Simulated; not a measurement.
```yaml
crystal:
  lattice:
    - [3.50850, 0.00000, 0.00000]
    - [0.00000, 3.50850, 0.00000]
    - [1.75425, -1.75425, 2.33299]
  atoms:
    - { symbol: As, position: [0.25000, 0.25000, 0.50000] }
    - { symbol: B, position: [0.00000, 0.00000, 0.00000] }
```

No spin polarisation.

Method: DFT with PBEsol, PAW potentials and a 420 eV plane-wave cutoff, no SOC, earlier PAW set. Γ-centred 12×12×12 mesh, Fermi–Dirac width 0.05 eV.

Problem. Predict the hole mass, pressure, electron mass and space group.

Solution. The hole mass comes out as 0.20 mₑ (at Γ), the pressure (mean of the normal stresses, compression positive) is -7.27 GPa and the electron mass is 1.1 mₑ along k, 0.22 mₑ across (off the special points). The space group is I-4m2 (No. 119).

The levels and masses belong to the bands next to the band gap. The cells carry an imposed strain or load. Effective masses come from finite differences of ±0.01 Å⁻¹. Along k means along the line from Γ to the band edge. No phonon test of stability was made. The cell was made from BAs in the zinc blende structure (space group F-43m, No. 216) by this change: biaxial strain +4.07 %, plane normal [001], relaxed out of plane.
